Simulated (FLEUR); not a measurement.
# Several settings converged on Cd (P-3m1, 2 atoms in the cell)

```
Cd
1.0
    1.48553    -2.57301     0.00000
    1.48553     2.57301     0.00000
    0.00000     0.00000     5.60314
Cd
2
Direct
  0.33333   0.66667   0.25892
  0.66667   0.33333   0.75000
```

Base method: PBE, all-electron FLAPW (FLEUR), scalar-relativistic valence.

Base settings: Kmax = 3.8 1/bohr; GmaxXC = 15.2 1/bohr; xcFunctional = pbe; jspins = 1; l_soc = F; mode = hist; fermiSmearingEnergy = 0.00367493 Htr; mesh (inpgen div1-3) = 6 6 3; inpgen gamma flag = true; Gmax = 15.2 1/bohr.

Core times come from one kind of shared machine, to one figure; runs under 30 s give none.

**The k-point mesh**

Moved along: kpt_gamma.

The second cell is the first with its lattice scaled by 0.98.

Only quantities that move along the ladder and can be compared are tabulated.

```csv
kpt_div,free energy less the last step's (meV/atom),energy of the compressed cell less the first (meV/atom),largest difference of a force vector from the last step's (eV/Å)
2 2 1,812.52,88.54,0.095
3 3 2,238.47,76.48,0.056
5 5 2,93.34,49.75,0.065
6 6 3,4.25,46.60,0.037
7 7 3,-22.67,43.91,0.009
8 8 4,17.13,46.46,0.006
13 13 6,0.00,44.21,0.000
```

Coarsest kpt_div that holds the energy of the compressed cell less the first within 2 meV/atom: not settled: the last two steps still differ by 2.3 meV/atom, over half the tolerance, so the ladder does not show it.

Coarsest kpt_div that holds the free energy within 5 meV/atom: not settled: the last two steps still differ by 17 meV/atom, over half the tolerance, so the ladder does not show it.

Coarsest kpt_div that holds the forces within 0.02 eV/Å of the last step, with all finer ones: 7 7 3; the step before is off by 0.037 eV/Å.

**The k-point mesh at a smearing width of 0.05 eV**

In this ladder: fermiSmearingEnergy = 0.00183747 Htr. Moved along: kpt_gamma.

Only quantities that move along the ladder and can be compared are tabulated.

| kpt_div | free energy less the last step's (meV/atom) | largest difference of a force vector from the last step's (eV/Å) | core time / last (rough) |
|---|---|---|---|
| 5 5 2 | 91.14 | 0.076 | – |
| 7 7 3 | -27.33 | 0.016 | – |
| 10 10 5 | -6.35 | 0.013 | 0.08 |
| 11 11 6 | 6.51 | 0.004 | 0.1 |
| 17 17 8 | 2.75 | 0.003 | 0.3 |
| 25 25 12 | 0.00 | 0.000 | 1 |

Coarsest kpt_div that holds the free energy within 5 meV/atom: not settled: the last two steps still differ by 2.8 meV/atom, over half the tolerance, so the ladder does not show it.

**The width of Gaussian smearing**

In this ladder: mode = gauss; kpt_div = 10 10 5.

Narrow widths need finer meshes than wide ones, so the last steps can hold mesh noise.

Only quantities that move along the ladder and can be compared are tabulated; pressure and forces are left out, as mesh noise rules them at narrow widths.

| fermiSmearingEnergy | total energy (no entropy term) less the last step's (meV/atom) |
|---|---|
| 0.0367493 Htr | 86.82 |
| 0.0183747 Htr | 18.19 |
| 0.0110248 Htr | 4.40 |
| 0.00367493 Htr | 0.00 |

Widest fermiSmearingEnergy that holds the total energy (no entropy term) within 5 meV/atom: not settled: the last two steps still differ by 4.4 meV/atom, over half the tolerance, so the ladder does not show it.

On the base run: the starting cell has typed, rounded lattice constants, without a prior relaxation at this level. Its lattice was rescaled by up to half a per cent. One atom was moved a little off its site on purpose. Values depend on the basis (sphere radii, cutoffs, local orbitals), which need not be converged.

Left out of this page: 2 runs of the series outside the window shown, repeating another row's setting, or not comparable.
